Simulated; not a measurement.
# Au, response to strain

Consider Au in the fcc (Cu type) structure (space group Fm-3m, No. 225; a = 4.1245 Å; relaxed with 0.1 eV smearing).

Strains are applied to the cell and any free atomic positions relax.

The values are results of r2SCAN, spin-orbit coupling left out, not measurements.

Candidates:
(a) isotropic strain −2.00 %
(b) isotropic strain −2.50 %
(c) isotropic strain −0.50 %
(d) isotropic strain −1.00 %

Notes on the quantities. energy relative to the base: free energy F.

### Question
About how many meV/atom does each compression cost relative to the relaxed cell? List them from the lowest energy up.

### Answer
(c) isotropic strain −0.50 % (+1.9 meV/atom), (d) isotropic strain −1.00 % (+7.9 meV/atom), (a) isotropic strain −2.00 % (+33 meV/atom), (b) isotropic strain −2.50 % (+54 meV/atom)

Stability against distortions was not tested.
